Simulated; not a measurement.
**TiC, point defects**

Take an 8-atom supercell of TiC in the rock salt structure (space group Fm-3m, No. 225) at its relaxed geometry as the base.

```xyz
8
Lattice="-4.3327 0.0000 0.0000 0.0000 0.0000 4.3327 0.0000 4.3327 0.0000" Properties=species:S:1:pos:R:3 pbc="T T T"
C      0.0000     0.0000     0.0000
C     -2.1663     2.1663     0.0000
C     -2.1663     0.0000     2.1663
C      0.0000     2.1663     2.1663
Ti    -2.1663     2.1663     2.1663
Ti     0.0000     0.0000     2.1663
Ti     0.0000     2.1663     0.0000
Ti    -2.1663     0.0000     0.0000
```

One neutral defect a cell, atoms relaxed at fixed cell.

Method: PBE (PAW; 420 eV plane waves; without spin-orbit coupling), earlier PAW set.

| case | pressure | largest displacement of a host atom from its site in the perfect cell |
|---|---|---|
| perfect supercell | 0.0 GPa | – |
| H interstitial (started 1.69 Å from the nearest host atom) | 8.2 GPa | 0.06 Å |
| Cr on a Ti site | -10.0 GPa | 0.00 Å |
| C interstitial (started 1.69 Å from the nearest host atom), symmetric start | 22.8 GPa | 0.26 Å |
| Ti vacancy | -5.4 GPa | 0.00 Å |
| C vacancy | -3.3 GPa | 0.00 Å |

The displacements of 0.00 Å for the vacancies and Cr are forced by the small cell: each neighbour lies midway between the defect and its periodic image, so symmetry holds it in place. In a larger cell the neighbours can relax. The cell is small, so the values are those of an ordered compound at a high defect concentration; dilute-limit values will differ. Defects with a symmetric start kept the site's symmetry and may sit on a saddle; the others started slightly shaken. Spin-polarised in the final run: Cr on a Ti site; the other runs are not.
